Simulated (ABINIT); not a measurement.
# Several settings converged on KF (I4mm, 2 atoms in the cell)

```
KF
1.0
    0.00000     2.68838     2.68838
    2.68838     0.00000     2.68838
    2.68838     2.68838     0.00000
K F
1 1
Direct
  0.00930   0.00930   0.99070
  0.50000   0.50000   0.50000
```

Base method: PBE, norm-conserving pseudopotentials (PseudoDojo nc-sr-05 PBE standard) (plane waves; ABINIT).

Base settings: pseudos = [K.upf, F.upf]; ecut = 1143 eV; ixc = 11; occopt = 3; tsmear = 0.00183747 Ha; ngkpt = 4 4 4; nshiftk = 1; shiftk = 0 0 0; potentials = PseudoDojo nc-sr-05 PBE standard; nband = 13.

The count of work is k-points × plane waves × bands × iterations; it is no time. 

**Shifted k-point meshes**

In this ladder: shiftk = 0.5 0.5 0.5.

Shifted meshes do not hold Γ, so a gap read on them misses any band edge there.

Only quantities that move along the ladder and can be compared are tabulated.

```csv
ngkpt,free energy less the last step's (meV/atom),pressure (GPa),gap on the mesh (eV),count of work / last
2 2 2,-4.72,0.56,7.765,0.0063
4 4 4,0.00,0.70,6.576,0.042
6 6 6,0.00,0.70,6.318,0.13
8 8 8,0.00,0.70,6.224,0.31
10 10 10,0.00,0.70,6.181,0.59
12 12 12,0.00,0.70,6.157,1.0
```

Coarsest ngkpt that holds the free energy within 1 meV/atom of the last step, with all finer ones: 4 4 4, at 0.042 of the last step's count of work; the step before is off by 4.7 meV/atom.

Coarsest ngkpt that holds the pressure within 0.1 GPa of the last step, with all finer ones: 4 4 4, at 0.042 of the last step's count of work; the step before is off by 0.14 GPa.

**The SCF threshold**

In this ladder: tolvrs = default.

The mesh stays at the base's, so the ladder's end is converged at best in this setting alone.

Only quantities that move along the ladder and can be compared are tabulated.

```csv
toldfe,pressure (GPa),largest difference of a force vector from the last step's (eV/Å),count of work / last
0.0037 Ha,0.52,0.009,0.32
0.00037 Ha,0.52,0.009,0.32
3.7e-05 Ha,0.52,0.009,0.32
3.7e-07 Ha,0.70,0.000,0.47
3.7e-09 Ha,0.70,0.000,0.53
3.7e-12 Ha,0.70,0.000,0.63
3.7e-14 Ha,0.70,0.000,1.0
```

Coarsest toldfe that holds the forces within 0.005 eV/Å of the last step, with all finer ones: 3.7e-07 Ha; the step before is off by 0.009 eV/Å.

Coarsest toldfe that holds the pressure within 0.05 GPa of the last step, with all finer ones: 3.7e-07 Ha; the step before is off by 0.18 GPa.

On the base run: the starting cell has typed, rounded lattice constants, without a prior relaxation at this level. Its lattice was rescaled by up to half a per cent. One atom was moved a little off its site on purpose.
